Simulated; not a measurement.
Base system: CdSiP₂ in the chalcopyrite structure (space group I-42d, No. 122; a = 5.644 Å, c = 10.500 Å). Axes: x, y, z lie along a, b, c of the conventional cell.

Now apply this change: tensile biaxial strain of 2.22 % in the plane normal to [001], as in epitaxy on a mismatched substrate; the out-of-plane cell vector and the atoms relax.

Levels (PAW): PBEsol (420 eV, no spin-orbit coupling); r2SCAN (500 eV, no spin-orbit coupling); HSE06 (420 eV, spin-orbit coupling left out).

One geometry, relaxed with PBEsol, under each level:

```tsv
level	band gap	lowest conduction level above the VBM at special points	pressure
PBEsol	1.04 eV	Γ 1.04 eV; S 1.63 eV; S₀ 1.63 eV; X 1.65 eV	-1.39 GPa
r2SCAN	1.38 eV	Γ 1.38 eV; S 1.97 eV; S₀ 1.97 eV; X 2.08 eV	-0.19 GPa
HSE06	…	…	–
```

### Question
Give the withheld HSE06 results.

### Answer

- HSE06, band gap: 1.77 eV
- HSE06, lowest conduction level above the VBM at special points: Γ 1.77 eV; S 2.41 eV; S₀ 2.41 eV

Single points use the geometry relaxed with PBEsol. Their cutoffs differ, which shifts pressures a little. Whether these cells are dynamically stable was not tested.
